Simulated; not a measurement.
A geometry from early in the relaxation of the (210) surface of germanium, rebonded: 1 pair of surface atoms bonded, Cl on every dangling bond (bottom of the slab: built like the top, H on every dangling bond, free).

```
CELL_PARAMETERS angstrom
      5.76000     0.00000     0.00000
     -2.88000     6.43988     0.00000
      0.00000     0.00000    30.00000
ATOMIC_POSITIONS crystal
  Ge 0.00000 0.00000 0.31896
  Ge 0.90000 0.30000 0.34043
  Ge 0.30000 0.60000 0.36190
  Ge 0.20000 0.90000 0.38336
  Ge 0.60000 0.20000 0.40483
  Ge 0.50000 0.50000 0.42629
  Ge 0.90000 0.80000 0.44776
  Ge 0.80000 0.10000 0.46923
  Ge 0.20000 0.40000 0.49069
  Ge 0.10000 0.70000 0.51216
  Ge 0.50000 0.00000 0.53363
  Ge 0.40000 0.30000 0.55509
  Ge 0.80000 0.60000 0.57656
  Ge 0.70000 0.90000 0.59802
  Ge 0.15808 0.12256 0.62780
  Ge 0.00000 0.50000 0.64096
  Ge 0.34192 0.87743 0.65411
  H  0.78023 0.81101 0.29702
  H  0.14425 0.03001 0.27481
  H  0.77874 0.36010 0.29837
  H  0.49160 0.65840 0.32028
  Cl 0.73998 0.41751 0.69895
  Cl 0.42586 0.91240 0.72519
```

Model: 23-atom slab, 13.5 Å thick at the start with caps and adatoms (thin: gaps and levels are the slab's own), 6x5x1 mesh, Fermi-Dirac 0.025 eV, dipole correction, one frame; no symmetry held; no spin (no spin-polarised run to compare, though such a face may carry moments), no spin-orbit, no U.

Problem. Which of the free atoms feel forces over three tenths of the largest in PBE, and what are they? Held atoms (counted from 1): 8, 9, 10.

Solution. 

| atom | Fx (eV/Å) | Fy | Fz |
|---|---|---|---|
| Ge15 | -1.35 | 1.30 | -0.96 |
| Ge17 | 0.53 | -0.93 | 0.03 |
| Ge16 | 0.92 | -0.17 | 0.40 |
| H19 | 0.64 | 0.65 | -0.11 |
| Ge14 | 0.14 | 0.44 | 0.62 |
| H21 | -0.49 | -0.24 | 0.55 |
| Ge13 | -0.45 | -0.52 | -0.20 |
| Ge12 | 0.03 | -0.38 | 0.51 |
| H18 | -0.30 | -0.02 | 0.52 |
| Ge11 | 0.25 | 0.27 | -0.34 |
